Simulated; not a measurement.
Start of a relaxation of zinc blende BeS, (110) cell, strained to BeSe (held in plane at the lattice of BeSe):

```
CELL_PARAMETERS angstrom
      3.66152     0.00000     0.00000
      0.00000     5.17795     0.00000
      0.00000     0.00000     3.28900
ATOMIC_POSITIONS crystal
  Be 0.00000 0.00000 0.00000
  S  0.50000 0.25000 0.00000
  Be 0.50000 0.50000 0.50000
  S  0.00000 0.75000 0.50000
```

These are PBE (plane waves to 420 eV, PAW) values and carry that method's errors. Scalar-relativistic, without spin–orbit coupling. Its k-point mesh 9×6×9, Fermi–Dirac width 0.01 eV.

Held fixed: cell quantities a, b, angles; free forces relaxed under 0.01 eV/Å.

Task: What does it relax into, and how much energy is released?

Result: The energy falls by 0.030 eV, and the end has space group Imm2, which the start had and the run cannot lower.

```
CELL_PARAMETERS angstrom
      3.66152     0.00000     0.00000
      0.00000     5.17795     0.00000
      0.00000     0.00000     3.37400
ATOMIC_POSITIONS crystal
  Be 0.00000 0.00158 0.00000
  S  0.50000 0.24842 0.00000
  Be 0.50000 0.50158 0.50000
  S  0.00000 0.74842 0.50000
```
